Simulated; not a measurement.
A 32-atom cell of Be(S,Se) started in the zinc blende structure, site fractions S 0.500, Se 0.500, short-range order -0.08 among the nearest mixed sites of the first mixed sublattice (0 is random, a negative value favours unlike neighbours), space group Fmm2 at the end, an ordered arrangement that its symmetry holds. The mixed sublattice has 16 sites.

The mixing enthalpy is taken against the end members in the zinc blende type, relaxed in the same cell and mesh.

All values below come from PBE (plane waves to 420 eV, PAW). No spin–orbit coupling; PBE gaps are too small against experiment. Its k-point mesh 3×3×3, Fermi–Dirac width 0.01 eV.

| cell | energy at zero smearing (eV) |
|---|---|
| BeS | -15951.450 |
| BeSe | -89015.001 |
| Be2SSe | -52482.809 |

Work out the mixing enthalpy per mixed site and the interaction parameter Ω of a regular solution.

With x = 8/16 of the second end member, ΔH = [-52482.809 − 8/16 × (-15951.450) − 8/16 × (-89015.001)] / 16 = 26.0 meV against the separate end members. Ω = ΔH / x(1 − x) = 104 meV.
